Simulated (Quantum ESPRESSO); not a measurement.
**Worked example: self-consistent single point of Na2MoO4 (Fd-3m, 14 atoms in the cell) in Quantum ESPRESSO**

Computed with LDA (PZ), GBRV 1.5 ultrasoft (LDA) pseudopotentials (plane waves; Quantum ESPRESSO 7.5).

The input file:

```fortran
&CONTROL
   calculation = 'scf'
   prefix = 'run'
   outdir = './out'
   pseudo_dir = './'
   verbosity = 'high'
   tprnfor = .true.
   tstress = .true.
/
&SYSTEM
   ibrav = 0
   celldm(1) = 12.1716330263
   nat = 14
   ntyp = 3
   ecutwfc = 40
   ecutrho = 320
   occupations = 'smearing'
   smearing = 'fermi-dirac'
   degauss = 0.0036749
/
&ELECTRONS
   conv_thr = 1.0d-10
   mixing_beta = 0.4
/
ATOMIC_SPECIES
O     15.9990  o_lda_v1.2.uspp.F.UPF
Mo    95.9500  mo_lda_v1.uspp.F.UPF
Na    22.9898  na_lda_v1.5.uspp.F.UPF
ATOMIC_POSITIONS {crystal}
O     0.8877100000    0.8877100000    0.8877100000
O     0.9131300000    0.3622900000    0.3622900000
O     0.8877100000    0.8877100000    0.3368700000
O     0.3622900000    0.9131300000    0.3622900000
O     0.3368700000    0.8877100000    0.8877100000
O     0.3622900000    0.3622900000    0.3622900000
O     0.8877100000    0.3368700000    0.8877100000
O     0.3622900000    0.3622900000    0.9131300000
Mo    0.0000000000    0.0000000000    0.0000000000
Mo    0.2500000000    0.2500000000    0.2500000000
Na    0.6250000000    0.6250000000    0.6250000000
Na    0.1250000000    0.6250000000    0.6250000000
Na    0.6250000000    0.6250000000    0.1250000000
Na    0.6250000000    0.1250000000    0.6250000000
K_POINTS {automatic}
4 4 4  1 1 1
CELL_PARAMETERS {alat}
   0.0000000000     0.7071067812     0.7071067812
   0.7071067812     0.0000000000     0.7071067812
   0.7071067812     0.7071067812     0.0000000000
```

Output, abridged:

```
     Message from routine setup:
     using ibrav=0 with symmetry is DISCOURAGED, use correct ibrav instead
     G-vector sticks info
     --------------------
     sticks:   dense  smooth     PW     G-vecs:    dense   smooth      PW
     Sum        3259    1639    475               122997    43655    6735

     bravais-lattice index     =            0
     lattice parameter (alat)  =      12.1716  a.u.
     unit-cell volume          =    1275.0627 (a.u.)^3
     number of atoms/cell      =           14
     number of atomic types    =            3
     number of electrons       =       112.00
     number of Kohn-Sham states=           67
     kinetic-energy cutoff     =      40.0000  Ry
     charge density cutoff     =     320.0000  Ry
     scf convergence threshold =      1.0E-10
     mixing beta               =       0.4000
     number of iterations used =            8  plain     mixing
     Exchange-correlation=  SLA  PZ   NOGX NOGC
                           (   1   1   0   0   0   0   0)

     crystal axes: (cart. coord. in units of alat)
               a(1) = (   0.000000   0.707107   0.707107 )
               a(2) = (   0.707107   0.000000   0.707107 )
               a(3) = (   0.707107   0.707107   0.000000 )

     reciprocal axes: (cart. coord. in units 2 pi/alat)
               b(1) = ( -0.707107  0.707107  0.707107 )
               b(2) = (  0.707107 -0.707107  0.707107 )
               b(3) = (  0.707107  0.707107 -0.707107 )

     ./o_lda_v1.2.uspp.F.UPF
     Pseudo is Ultrasoft + core correction, Zval =  6.0
     Using radial grid of  737 points,  5 beta functions with:
     Q(r) pseudized with  8 coefficients,  rinner =    0.900   0.900   0.900
                                                       0.900   0.900

     ./mo_lda_v1.uspp.F.UPF
     Pseudo is Ultrasoft + core correction, Zval = 14.0
     Using radial grid of  889 points,  6 beta functions with:
   [... lines left out ...]
        14        Na     tau(  14) = (  0.6250000  0.1250000  0.6250000  )

     number of k points=    10  Fermi-Dirac smearing, width (Ry)=  0.0037
                       cart. coord. in units 2pi/alat
        k(    1) = (   0.0883883   0.0883883   0.0883883), wk =   0.0625000
        k(    2) = (   0.2651650   0.2651650  -0.0883883), wk =   0.1875000
        k(    3) = (  -0.2651650  -0.2651650   0.4419417), wk =   0.1875000
        k(    4) = (  -0.0883883  -0.0883883   0.2651650), wk =   0.1875000
        k(    5) = (   0.4419417   0.0883883   0.0883883), wk =   0.1875000
        k(    6) = (  -0.0883883  -0.4419417   0.6187184), wk =   0.3750000
        k(    7) = (   0.0883883  -0.2651650   0.4419417), wk =   0.3750000
        k(    8) = (  -0.6187184   0.0883883   0.0883883), wk =   0.1875000
        k(    9) = (   0.2651650   0.2651650   0.2651650), wk =   0.0625000
        k(   10) = (  -0.2651650  -0.2651650   0.7954951), wk =   0.1875000

     Dense  grid:   122997 G-vectors     FFT dimensions: (  72,  72,  72)

     Smooth grid:    43655 G-vectors     FFT dimensions: (  60,  60,  60)

     Initial potential from superposition of free atoms

     starting charge     111.9762, renormalised to     112.0000
     Self-consistent Calculation

     iteration #  1     ecut=    40.00 Ry     beta= 0.40
     Davidson diagonalization with overlap

---- Real-time Memory Report at c_bands before calling an iterative solver
           436 MiB given to the printing process from OS
           154 MiB allocation reported by mallinfo(arena+hblkhd)
------------------
     ethr =  1.00E-02,  avg # of iterations =  2.0

     negative rho (up, down):  3.475E-04 0.000E+00

     total energy              =    -917.01904855 Ry
     estimated scf accuracy    <       5.07430567 Ry

     iteration #  2     ecut=    40.00 Ry     beta= 0.40
     Davidson diagonalization with overlap

---- Real-time Memory Report at c_bands before calling an iterative solver
           541 MiB given to the printing process from OS
           200 MiB allocation reported by mallinfo(arena+hblkhd)
------------------
     ethr =  4.53E-03,  avg # of iterations =  2.1

     negative rho (up, down):  1.962E-04 0.000E+00

     total energy              =    -917.91329176 Ry
   [... lines left out ...]
     estimated scf accuracy    <       0.14161521 Ry

   [... 9 blocks of this kind left out ...]

     iteration # 13     ecut=    40.00 Ry     beta= 0.40
     Davidson diagonalization with overlap

---- Real-time Memory Report at c_bands before calling an iterative solver
           564 MiB given to the printing process from OS
           210 MiB allocation reported by mallinfo(arena+hblkhd)
------------------
     ethr =  9.85E-13,  avg # of iterations =  2.6

     negative rho (up, down):  3.876E-04 0.000E+00

     total energy              =    -918.75730895 Ry
     estimated scf accuracy    <          1.4E-10 Ry

     iteration # 14     ecut=    40.00 Ry     beta= 0.40
     Davidson diagonalization with overlap

---- Real-time Memory Report at c_bands before calling an iterative solver
           565 MiB given to the printing process from OS
           210 MiB allocation reported by mallinfo(arena+hblkhd)
------------------
     ethr =  1.22E-13,  avg # of iterations =  2.0

     negative rho (up, down):  3.876E-04 0.000E+00
     End of self-consistent calculation

          k = 0.0884 0.0884 0.0884 (  5453 PWs)   bands (ev):

   -56.3928 -56.3916 -43.9766 -43.9660 -43.9657 -43.9657 -30.7712 -30.7712
   -30.7711 -30.7632 -30.7631 -30.7631 -16.6676 -16.5680 -16.5659 -16.5659
   -16.4892 -16.4892 -16.4749 -16.4696 -16.4696 -16.4408 -16.4408 -16.4383
   -12.0313 -11.5056 -11.3376 -11.3190 -11.3190 -11.2495 -11.2495 -11.2396
     0.1611   0.1611   0.2757   0.3064   0.3064   0.7235   0.8378   0.8378
     1.3533   1.3998   1.3998   1.6933   2.0303   2.0303   2.0655   3.3057
     3.3057   3.3221   3.5872   3.6395   3.6395   3.7226   3.7226   3.7232
     8.2230   8.2230   8.5256   8.5256   9.0811   9.7249   9.7712   9.7712
    10.7220  10.9080  10.9080

     occupation numbers
     1.0000   1.0000   1.0000   1.0000   1.0000   1.0000   1.0000   1.0000
     1.0000   1.0000   1.0000   1.0000   1.0000   1.0000   1.0000   1.0000
     1.0000   1.0000   1.0000   1.0000   1.0000   1.0000   1.0000   1.0000
     1.0000   1.0000   1.0000   1.0000   1.0000   1.0000   1.0000   1.0000
     1.0000   1.0000   1.0000   1.0000   1.0000   1.0000   1.0000   1.0000
     1.0000   1.0000   1.0000   1.0000   1.0000   1.0000   1.0000   1.0000
     1.0000   1.0000   1.0000   1.0000   1.0000   1.0000   1.0000   1.0000
     0.0000   0.0000   0.0000   0.0000   0.0000   0.0000   0.0000   0.0000
     0.0000   0.0000   0.0000

          k = 0.2652 0.2652-0.0884 (  5439 PWs)   bands (ev):

   -56.3926 -56.3918 -43.9751 -43.9675 -43.9657 -43.9657 -30.7724 -30.7717
   -30.7707 -30.7635 -30.7625 -30.7618 -16.6481 -16.5668 -16.5548 -16.5521
   -16.4995 -16.4911 -16.4836 -16.4765 -16.4693 -16.4523 -16.4488 -16.4398
   -11.9215 -11.5747 -11.3958 -11.3305 -11.2979 -11.2718 -11.2434 -11.2220
     0.0652   0.1867   0.2790   0.2926   0.3773   0.6211   0.7694   0.8373
     1.2217   1.2327   1.6128   1.8737   2.2109   2.3090   2.3782   3.1286
     3.2838   3.3434   3.3621   3.5090   3.5630   3.6428   3.6578   3.6649
     8.2533   8.2917   8.5350   8.5439   9.3382   9.7222   9.8094  10.0324
    10.2523  10.6824  10.8595

     occupation numbers
   [... lines left out ...]
     the Fermi energy is     5.5258 ev
!    total energy              =    -918.75730895 Ry
   [... lines left out ...]
     atom    3 type  1   force =     0.00132678    0.00132678   -0.00132678
     atom    4 type  1   force =    -0.00132678    0.00132678   -0.00132678
     atom    5 type  1   force =    -0.00132678    0.00132678    0.00132678
     atom    6 type  1   force =     0.00132678    0.00132678    0.00132678
     atom    7 type  1   force =     0.00132678   -0.00132678    0.00132678
     atom    8 type  1   force =    -0.00132678   -0.00132678    0.00132678
     atom    9 type  2   force =    -0.00000000   -0.00000000   -0.00000000
     atom   10 type  2   force =    -0.00000000    0.00000000    0.00000000
     atom   11 type  3   force =     0.00000000   -0.00000000    0.00000000
     atom   12 type  3   force =    -0.00000000    0.00000000    0.00000000
     atom   13 type  3   force =     0.00000000   -0.00000000   -0.00000000
     atom   14 type  3   force =     0.00000000    0.00000000   -0.00000000

     Total force =     0.006500     Total SCF correction =     0.000015

     negative rho (up, down):  3.876E-04 0.000E+00
          total   stress  (Ry/bohr**3)                   (kbar)     P=      -31.83
  -0.00021640  -0.00000000  -0.00000000          -31.83       -0.00       -0.00
  -0.00000000  -0.00021640  -0.00000000           -0.00      -31.83       -0.00
  -0.00000000  -0.00000000  -0.00021640           -0.00       -0.00      -31.83

   JOB DONE.
```

The run converged in 14 iterations.

The starting cell comes from a database of published, mostly measured structures (it also holds non-ambient and calculated ones), without a prior relaxation at this level. With a pressure of about -3 GPa the cell is away from its equilibrium volume at this level.

Cost on one core of a shared machine: roughly 4 min.
